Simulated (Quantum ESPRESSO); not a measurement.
Quantum ESPRESSO 7.5, DFT, PBE, plane waves, PseudoDojo 0.5 standard norm-conserving PBE (local tails restored to the Coulomb form): wurtzite GaN, 4 atoms. Basis and mesh were picked for this test and aren't claimed converged.

```fortran
&CONTROL
  calculation = 'scf'
  pseudo_dir = './pseudo'
  outdir = './out'
  tprnfor = .true.
  tstress = .false.
/
&SYSTEM
  ibrav = 0
  nat = 4
  ntyp = 2
  ecutwfc = 84.0
  ecutrho = 336.0
  occupations = 'fixed'
  nosym = .true.
/
&ELECTRONS
  conv_thr = 4e-09
/
ATOMIC_SPECIES
Ga 69.7230 Ga.upf
N 14.0070 N.upf
CELL_PARAMETERS angstrom
  3.189000000000   0.000000000000   0.000000000000
 -1.594500000000   2.761755000000   0.000000000000
  0.000000000000   0.000000000000   5.185000000000
ATOMIC_POSITIONS crystal
Ga   0.000000000000   0.000000000000   0.000000000000
Ga   0.333333000000   0.666667000000   0.500000000000
N   0.333333000000   0.666667000000   0.123907000000
N   0.000000000000   0.000000000000   0.623907000000
K_POINTS automatic
12 12 6 0 0 0
```

```bash
OMP_NUM_THREADS=1 mpirun -np 96 pw.x -nk 96 -in pw.in
```

The program reports k-points computed: 436, bands: 18, electrons: 36, G-vectors of the density: 32199, FFT grid: 36×36×60.

Hardware: Intel Xeon 6 (Granite Rapids), 96 cores on 1 socket, 2 hardware threads a core, 3 L3 cache groups, 3 NUMA nodes.

On 96 ranks this takes 10 s. Wall times, medians of two to five repeats, each run alone on the node (launch to exit). Processes are pinned to neighbouring cores unless said otherwise. Build: conda-forge: Open MPI 5.0, OpenMP, OpenBLAS 0.3.34 (pthreads), FFTW, ScaLAPACK, ELPA. Other compilers and libraries give other times. Scratch files lie in a memory file system.

**Question.** What should be changed to get the same answer (within 1.0 meV/atom in energy, 10 meV/Å in forces (largest component)) sooner? Keep to 96 cores.

**Answer.** This is not unique; one that fits is going from nosym = true, -nk 96 to nosym = false (default), -nk 16, the fastest among the values tried that keep the result.

```diff
-  nosym = .true.
-OMP_NUM_THREADS=1 mpirun -np 96 pw.x -nk 96 -in pw.in
+OMP_NUM_THREADS=1 mpirun -np 96 pw.x -nk 16 -in pw.in
```

Time: 10 s to 3.1 s (3.3× as fast). These two results differ by: energy 0.0035 meV/atom, forces (largest component) 0.18 meV/Å. Others tried: -nk 16, noinv = true, nosym = false (default) (4.8 s); -nk 16, nosym = true (13 s); -nk 96, noinv = true, nosym = true (16 s). Launch, exit and the like take 0.82 s of the 3.1 s.
